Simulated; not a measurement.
**CuI, response to strain**

Consider CuI in the zinc blende structure (space group F-43m, No. 216).

```yaml
crystal:
  lattice:
    - [0.00000, 3.03967, 3.03967]
    - [3.03967, 0.00000, 3.03967]
    - [3.03967, 3.03967, 0.00000]
  atoms:
    - { symbol: Cu, position: [0.00000, 0.00000, 0.00000] }
    - { symbol: I, position: [0.25000, 0.25000, 0.25000] }
```

Cartesian axes are those of the cell as printed.

Strains are applied to the cell and any free atomic positions relax.

The values are results of PBE (plane waves to 420 eV, PAW, no SOC), not measurements.

Notes on the quantities. energy relative to the base: free energy F.

```json
[
 {"case": "base", "energy relative to the base": "0 meV/atom", "volume per atom": "28.09 Å³", "band gap": "1.10 eV"},
 {"case": "tensor shear ε_xy = +0.29 %", "energy relative to the base": "+0.1 meV/atom", "volume per atom": "28.09 Å³", "band gap": "1.10 eV"},
 {"case": "tensor shear ε_xy = +1.14 %", "energy relative to the base": "___", "volume per atom": "28.08 Å³", "band gap": "1.08 eV"},
 {"case": "tensor shear ε_xy = +0.86 %", "energy relative to the base": "___", "volume per atom": "28.08 Å³", "band gap": "1.09 eV"},
 {"case": "tensor shear ε_xy = +2.00 %", "energy relative to the base": "+3.0 meV/atom", "volume per atom": "28.07 Å³", "band gap": "___"},
 {"case": "tensor shear ε_xy = +1.71 %", "energy relative to the base": "+2.2 meV/atom", "volume per atom": "28.08 Å³", "band gap": "___"},
 {"case": "tensor shear ε_xy = +0.57 %", "energy relative to the base": "+0.2 meV/atom", "volume per atom": "28.08 Å³", "band gap": "1.09 eV"},
 {"case": "tensor shear ε_xy = +1.43 %", "energy relative to the base": "+1.6 meV/atom", "volume per atom": "28.08 Å³", "band gap": "1.08 eV"}
]
```

Problem. Some entries are withheld; estimate them.

Solution. 
- tensor shear ε_xy = +1.14 %, energy relative to the base: +1.0 meV/atom
- tensor shear ε_xy = +0.86 %, energy relative to the base: +0.6 meV/atom
- tensor shear ε_xy = +2.00 %, band gap: 1.06 eV
- tensor shear ε_xy = +1.71 %, band gap: 1.07 eV

Spin-orbit coupling, missing from the scalar runs, can matter with I. No phonon test of stability was made. All final runs are without spin polarisation.

The program is a quantum-chemistry and plane-wave code.
